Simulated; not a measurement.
Cr on the Mo site in bcc Mo (start: the Mo site; 54-site cell, 4×4×4 shifted sampling), host crystal and elements as references (Δμ(Mo) = 0.00 eV, Δμ(Cr) = 0.00 eV; Cr taken from its element, since no compound that bounds it was computed at this level; only phases computed here count, gases as isolated molecules at 0 K). Computed with PBE, PAW (plane waves to 420 eV). In charge state 0 (moment 0.0 μB) the formation energy is 0.34 eV. The crystal has 6.33 × 10^22 Mo sites per cm³. Reference phases: bcc Cr, antiferromagnetic, bcc Mo. The relaxation kept the symmetry of the site.

Task: Estimate the equilibrium concentration at 900 K in the dilute limit, leaving out vibrational entropy and degeneracy.

Result: kT = 0.0776 eV; c = N exp(−E_f / kT) = 6.33 × 10^22 × exp(−4.4) ≈ 8 × 10^20 cm^-3. An error of 0.2 eV in E_f moves this by a factor of 13.
